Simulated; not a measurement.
A geometry from early in the relaxation of Cl on the 1x1 (100) surface of beta Ga2O3 (cut with top plane Ga + 2 O), one in a 1x1 cell, started at the site 'hollow Ga-O-O over Ga at depth 3.2 Å'.

Host crystal: beta Ga2O3, with a band gap (PBE, scalar-relativistic without spin-orbit coupling).

```xyz
21
Lattice="3.0834 0.0000 0.0000 0.0000 5.8773 0.0000 0.0000 0.0000 29.5000" Properties=species:S:1:pos:R:3 pbc="T T T"
O      1.5417     4.2007     9.6584
O      1.5417     1.6669     9.6759
Ga     0.0000     2.9364     9.9449
Ga     1.5417    -0.0091    10.5482
O      0.0000     5.8561    11.6180
O      0.0000     2.9586    11.8676
Ga     1.5417     2.9242    12.8953
Ga     0.0000     0.0596    13.6007
O      1.5417     1.2818    13.7452
O      1.5417     4.5595    13.8239
O      0.0000     5.7406    15.6761
O      0.0000     3.1411    15.7548
Ga     1.5417     4.3632    15.8993
Ga     0.0000     1.4987    16.6047
O      1.5417     1.4642    17.6324
O      1.5417     4.4440    17.8820
Ga     0.0000     4.4320    18.9518
Ga     1.5417     1.4865    19.5551
O      0.0000     2.7560    19.8241
O      0.0000     0.2222    19.8416
Cl     0.2503     1.4891    21.4616
```

Set-up: 21 atoms, 10.2 Å thick at the start under the adsorbate (thin: gaps and levels are the slab's own); mesh 6x4x1; 0.01 eV smearing; dipole correction on; one frame; no symmetry held; spin-polarised, no spin-orbit, no U, no dispersion correction.

Task: Which of the free atoms feel forces over three tenths of the largest in PBE, and what are they? Held atoms (counted from 1): 1, 2, 3, 4, 5, 6, 7, 8, 9, 10.

Result: 

```csv
atom,Fx (eV/Å),Fy,Fz
Cl21,1.12,-0.09,7.33
O19,-0.75,2.48,-3.21
O20,-0.76,-2.42,-3.10
```
